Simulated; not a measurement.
System: rock-salt TbN. Method: PBE (PAW).

Settings: plane-wave cutoff 500 eV, spin-polarised with parallel moments, scalar-relativistic PAW data made under PBE.

Computed at the level's own relaxed cell.

Question: Predict the equilibrium volume per atom and lattice constant a.

Answer: 
- equilibrium volume per atom: 14.70 Å³/atom
- lattice constant a: 4.899 Å

Measured, for comparison: equilibrium volume per atom 14.90 Å³/atom (temperature not stated, no zero-point or thermal correction; as tabulated in Natali et al. (2013), arXiv:1208.2410). Computed (rounded) less measured: equilibrium volume per atom -1.3 %. A static lattice is as a rule a little smaller and stiffer than an uncorrected measurement, which narrows the difference in the equilibrium volume per atom and would widen misses of the other sign.

Note: the magnetic order was assumed, not searched for or taken from measurement; the 4f shell is treated without U or exact exchange, so its levels and filling can be wrong.

Spin–orbit coupling is not included.

The result took very roughly 70 core-seconds.
